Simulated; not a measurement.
Structures of equal composition on the (111) surface of germanium: C on one of 1 surface atoms, H on every dangling bond; C on one of 1 atoms under the surface, H on every dangling bond. The slabs share one bottom face, and each structure is named by its start. These are constructed structures in small cells; real faces may alloy, dewet or reconstruct in larger ones, and not all known structures of the face are among them. Slabs of about 15 Å with all that they carry, Fermi-Dirac smearing of 0.025 eV. Bottom of the slabs: germanium without C, H on every dangling bond, free. Relaxed from the named starts with such symmetry as they have, on meshes of like density; energies extrapolated to zero smearing; no spin-orbit coupling, no U. Spin-polarised runs, if any, are marked in brackets, and their order is one that fits the cell; the others ran without spin.

Calculation: PBE (plane waves to 420 eV, PAW).

Task: Order them by energy per 1x1 cell (lowest first) at the level PBE.

Result: C on one of 1 surface atoms, H on every dangling bond (0.000 eV, no gap over 0.04 eV on the mesh), C on one of 1 atoms under the surface, H on every dangling bond (0.721 eV, no gap over 0.04 eV on the mesh)
